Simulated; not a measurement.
A structure of (Sn,Ti)O2 alloy cell SnTi3O8 (rutile start) off equilibrium:

```xyz
24
Lattice="4.6942 4.6942 0.0000 -4.6946 4.6946 0.0000 0.0000 0.0000 6.0774" Properties=species:S:1:pos:R:3 pbc="T T T"
Ti     0.0000     0.0000    -0.0108
Ti     0.0000     0.0000     3.0496
Sn    -0.0002     4.6944    -0.0126
Ti    -0.0002     4.6944     3.0573
Sn     2.3471     2.3471     1.5199
Ti     2.3471     2.3471     4.5407
Ti    -2.3473     2.3473     1.5362
Ti    -2.3473     2.3473     4.5408
O      1.4058     1.4058    -0.0702
O      1.4000     1.4000     3.1113
O      1.4694     6.1640     0.0014
O      1.4358     6.1305     3.0410
O      0.9021     3.7921     1.5916
O      0.9442     3.7501     4.4840
O     -3.7818     3.7818     1.5198
O     -3.7765     3.7765     4.5588
O     -0.9025     5.5968     1.5916
O     -0.9446     5.6388     4.4840
O     -0.9129     0.9129     1.5198
O     -0.9181     0.9181     4.5588
O      3.2884     3.2884    -0.0702
O      3.2943     3.2943     3.1113
O     -1.4698     3.2249     0.0014
O     -1.4362     3.2584     3.0410
```

All values below come from PBE (plane waves to 420 eV, PAW). Spin–orbit coupling is left out; the runs are not spin-polarised. Its k-point mesh 4×4×4, Fermi–Dirac width 0.01 eV.

Question: What forces act on the atoms (eV/Å, in the order given), and what is the pressure?

Answer: 
```csv
atom,Fx,Fy,Fz
Ti1,0.000,0.000,0.024
Ti2,0.000,0.000,-0.031
Sn3,0.000,0.000,-0.228
Ti4,0.000,0.000,0.333
Sn5,0.000,0.000,0.123
Ti6,0.000,0.000,-0.056
Ti7,0.000,0.000,0.176
Ti8,0.000,0.000,-0.187
O9,0.138,0.138,-0.063
O10,0.050,0.050,0.046
O11,-0.056,-0.056,0.006
O12,0.142,0.142,0.011
O13,0.020,-0.020,0.016
O14,-0.170,0.170,-0.107
O15,-0.135,0.135,0.004
O16,-0.074,0.074,0.010
O17,-0.020,0.020,0.016
O18,0.170,-0.170,-0.107
O19,0.135,-0.135,0.004
O20,0.074,-0.074,0.010
O21,-0.138,-0.138,-0.063
O22,-0.050,-0.050,0.046
O23,0.056,0.056,0.006
O24,-0.142,-0.142,0.011
```

Pressure: -0.64 GPa.
